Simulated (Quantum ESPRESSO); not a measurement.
Output of a Quantum ESPRESSO run (abridged):

```
     file Ca.pbe-spn-kjpaw_psl.1.0.0.UPF: wavefunction(s)  3S renormalized
     file Si.pbe-n-kjpaw_psl.1.0.0.UPF: wavefunction(s)  3S 3P renormalized
     file Cu.pbe-dn-kjpaw_psl.1.0.0.UPF: wavefunction(s)  4S 3D renormalized

     Message from routine setup:
     using ibrav=0 with symmetry is DISCOURAGED, use correct ibrav instead
     G-vector sticks info
     --------------------
     sticks:   dense  smooth     PW     G-vecs:    dense   smooth      PW
     Sum        2399    1597    551                47467    25905    5169

     bravais-lattice index     =            0
     lattice parameter (alat)  =      10.7629  a.u.
     unit-cell volume          =     541.4783 (a.u.)^3
     number of atoms/cell      =            5
     number of atomic types    =            3
     number of electrons       =        40.00
     number of Kohn-Sham states=           24
     kinetic-energy cutoff     =      50.0000  Ry
     charge density cutoff     =     300.0000  Ry
     scf convergence threshold =      1.0E-09
     mixing beta               =       0.5000
     number of iterations used =            8  plain     mixing
     Exchange-correlation= PBESOL
                           (   1   4  10   8   0   0   0)

     crystal axes: (cart. coord. in units of alat)
               a(1) = (  -0.354185   0.354185   0.865509 )
               a(2) = (   0.354185  -0.354185   0.865509 )
               a(3) = (   0.354185   0.354185  -0.865509 )

     reciprocal axes: (cart. coord. in units 2 pi/alat)
               b(1) = (  0.000000  1.411693  0.577694 )
               b(2) = (  1.411693  0.000000  0.577694 )
               b(3) = (  1.411693  1.411693  0.000000 )

     ./Ca.pbe-spn-kjpaw_psl.1.0.0.UPF
     Pseudo is Projector augmented-wave + core cor, Zval = 10.0
     Shape of augmentation charge: PSQ
     Using radial grid of 1169 points,  6 beta functions with:
     Q(r) pseudized with 0 coefficients

   [... lines left out ...]
         4        Cu     tau(   4) = (   0.0000000   0.3541846   0.4327547  )
         5        Cu     tau(   5) = (   0.3541846   0.0000000   0.4327547  )

   Crystallographic axes

     site n.     atom                  positions (cryst. coord.)
         1        Ca     tau(   1) = (  0.0000000  0.0000000  0.0000000  )
         2        Si     tau(   2) = (  0.6201500  0.6201500  0.0000000  )
         3        Si     tau(   3) = (  0.3798500  0.3798500  0.0000000  )
         4        Cu     tau(   4) = (  0.7500000  0.2500000  0.5000000  )
         5        Cu     tau(   5) = (  0.2500000  0.7500000  0.5000000  )

     number of k points=    59  Gaussian smearing, width (Ry)=  0.0037
                       cart. coord. in units 2pi/alat
        k(    1) = (   0.0000000   0.0000000   0.0000000), wk =   0.0039062
        k(    2) = (   0.1764616   0.1764616   0.0000000), wk =   0.0156250
        k(    3) = (   0.3529233   0.3529233   0.0000000), wk =   0.0156250
   [... 56 lines left out ...]

     Dense  grid:    47467 G-vectors     FFT dimensions: (  60,  60,  60)

     Smooth grid:    25905 G-vectors     FFT dimensions: (  50,  50,  50)

     Initial potential from superposition of free atoms

     starting charge      39.9937, renormalised to      40.0000
     Self-consistent Calculation

     iteration #  1     ecut=    50.00 Ry     beta= 0.50
     Davidson diagonalization with overlap

---- Real-time Memory Report at c_bands before calling an iterative solver
           213 MiB given to the printing process from OS
           125 MiB allocation reported by mallinfo(arena+hblkhd)
------------------
     ethr =  1.00E-02,  avg # of iterations =  6.8

     total energy              =    -643.81159459 Ry
     estimated scf accuracy    <       0.54554528 Ry

     iteration #  2     ecut=    50.00 Ry     beta= 0.50
     Davidson diagonalization with overlap

---- Real-time Memory Report at c_bands before calling an iterative solver
           293 MiB given to the printing process from OS
           140 MiB allocation reported by mallinfo(arena+hblkhd)
------------------
     ethr =  1.36E-03,  avg # of iterations =  4.5

     total energy              =    -644.02162372 Ry
     estimated scf accuracy    <       1.27058151 Ry

     iteration #  3     ecut=    50.00 Ry     beta= 0.50
   [... lines left out ...]
------------------
     ethr =  1.36E-03,  avg # of iterations =  2.1

     total energy              =    -644.15837294 Ry
     estimated scf accuracy    <       0.03470110 Ry

   [... 10 blocks of this kind left out ...]

     iteration # 14     ecut=    50.00 Ry     beta= 0.50
     Davidson diagonalization with overlap

---- Real-time Memory Report at c_bands before calling an iterative solver
           300 MiB given to the printing process from OS
           146 MiB allocation reported by mallinfo(arena+hblkhd)
------------------
     ethr =  1.30E-10,  avg # of iterations =  1.2

     total energy              =    -644.17697754 Ry
     estimated scf accuracy    <       0.00000002 Ry

     iteration # 15     ecut=    50.00 Ry     beta= 0.50
     Davidson diagonalization with overlap

---- Real-time Memory Report at c_bands before calling an iterative solver
           300 MiB given to the printing process from OS
           146 MiB allocation reported by mallinfo(arena+hblkhd)
------------------
     ethr =  3.79E-11,  avg # of iterations =  4.6
     End of self-consistent calculation

          k = 0.0000 0.0000 0.0000 (  3229 PWs)   bands (ev):

   -30.1166 -11.2797 -11.2462 -11.2462  -0.9006   3.2027   4.2308   5.6662
     5.6662   5.8086   6.4962   6.5400   6.5400   6.7085   6.9288   7.0707
     7.3523   8.6358   8.6358  10.5281  10.8644  10.8644  12.4556  13.4134

     occupation numbers
     1.0000   1.0000   1.0000   1.0000   1.0000   1.0000   1.0000   1.0000
     1.0000   1.0000   1.0000   1.0000   1.0000   1.0000   1.0000   1.0000
     1.0000   1.0000   1.0000   0.0000   0.0000   0.0000   0.0000   0.0000

          k = 0.1765 0.1765 0.0000 (  3218 PWs)   bands (ev):

   -30.1154 -11.2770 -11.2597 -11.2561  -0.6496   3.1752   4.4014   5.4974
     5.7363   5.9020   6.2051   6.4273   6.6703   6.8537   6.9795   6.9804
     7.0245   8.2924   8.4185   9.4176  10.0166  12.3482  13.5318  13.7453

     occupation numbers
     1.0000   1.0000   1.0000   1.0000   1.0000   1.0000   1.0000   1.0000
     1.0000   1.0000   1.0000   1.0000   1.0000   1.0000   1.0000   1.0000
     1.0000   1.0000   1.0000   1.0000   0.0001   0.0000   0.0000   0.0000

   [... 57 blocks of this kind left out ...]

     the Fermi energy is     9.8858 ev

!    total energy              =    -644.17697755 Ry
     estimated scf accuracy    <          5.3E-10 Ry
     smearing contrib. (-TS)   =      -0.00022669 Ry
     internal energy E=F+TS    =    -644.17675086 Ry

     The total energy is F=E-TS. E is the sum of the following terms:
     one-electron contribution =    -122.99403323 Ry
     hartree contribution      =     100.62281462 Ry
     xc contribution           =    -112.54486658 Ry
     ewald contribution        =    -206.33041023 Ry
     one-center paw contrib.   =    -302.93025544 Ry
      -> PAW hartree energy AE =     249.32557277 Ry
      -> PAW hartree energy PS =    -247.70172564 Ry
      -> PAW xc energy AE      =    -413.73558048 Ry
      -> PAW xc energy PS      =     109.18147791 Ry
      -> total E_H with PAW    =     102.24666175 Ry
      -> total E_XC with PAW   =    -417.09896915 Ry

     convergence has been achieved in  15 iterations

     Forces acting on atoms (cartesian axes, Ry/au):

     atom    1 type  1   force =     0.00000000    0.00000000    0.00000000
     atom    2 type  2   force =     0.00000000    0.00000000    0.00321146
     atom    3 type  2   force =     0.00000000    0.00000000   -0.00321146
     atom    4 type  3   force =    -0.00000000    0.00000000   -0.00000000
     atom    5 type  3   force =    -0.00000000   -0.00000000    0.00000000

     Total force =     0.004542     Total SCF correction =     0.000026

          total   stress  (Ry/bohr**3)                   (kbar)     P=      -24.60
  -0.00015494  -0.00000000  -0.00000000          -22.79       -0.00       -0.00
   0.00000000  -0.00015494  -0.00000000            0.00      -22.79       -0.00
  -0.00000000  -0.00000000  -0.00019178           -0.00       -0.00      -28.21

   JOB DONE.
```

What input produced this log?

Other spellings and defaults could give the same log, and not every line can be read from it. The input that was run (DFT, PBEsol, plane waves, PSlibrary PAW (PBE) pseudopotentials):

```fortran
&CONTROL
  calculation = 'scf'
  prefix = 'scf'
  outdir = './work'
  pseudo_dir = './'
  verbosity = 'high'
  tprnfor = .true.
  tstress = .true.
/
&SYSTEM
  ibrav = 0
  nat = 5
  ntyp = 3
  ecutwfc = 50
  ecutrho = 300
  occupations = 'smearing'
  smearing = 'gauss'
  degauss = 0.0036749
  input_dft = 'pbesol'
/
&ELECTRONS
  conv_thr = 1.0d-9
  mixing_beta = 0.5
/
ATOMIC_SPECIES
Ca    40.0780  Ca.pbe-spn-kjpaw_psl.1.0.0.UPF
Si    28.0850  Si.pbe-n-kjpaw_psl.1.0.0.UPF
Cu    63.5460  Cu.pbe-dn-kjpaw_psl.1.0.0.UPF
ATOMIC_POSITIONS {angstrom}
Ca    0.0000000000    0.0000000000    0.0000000000
Si    0.0000000000    0.0000000000    6.1140588500
Si    0.0000000000    0.0000000000    3.7449411500
Cu    0.0000000000    2.0172550000    2.4647500000
Cu    2.0172550000    0.0000000000    2.4647500000
K_POINTS {automatic}
8 8 8  0 0 0
CELL_PARAMETERS {bohr}
  -3.8120594735     3.8120594735     9.3154049313
   3.8120594735    -3.8120594735     9.3154049313
   3.8120594735     3.8120594735    -9.3154049313
```

The starting cell comes from a database of computed structures (which also holds hypothetical and non-ambient phases and stackings), without a prior relaxation at this level. Spin polarisation is off.
